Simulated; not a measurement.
Take InHO$_{2}$ (space group Pnnm, No. 58; a = 4.5213 Å, b = 5.2824 Å, c = 3.2873 Å; a cell from a computed database, its experimental status unchecked) as the base.

One thing is altered: cell and atoms relaxed at a pressure of 10 GPa.

Levels (PAW): PBEsol (420 eV, no spin-orbit coupling); HSE06 (420 eV, without spin-orbit coupling).

The geometry is relaxed with PBEsol.

- PBEsol band gap: 2.34 eV

**Question.** What does HSE06 give at this geometry for the band gap?

**Answer.** The band gap goes up by 1.74 eV (2.34 eV → 4.08 eV).

Single points use the geometry relaxed with PBEsol. Load acts through the strain it causes; cell and atoms are relaxed under it. No phonon test of stability was made. Competing high-pressure phases were not computed.
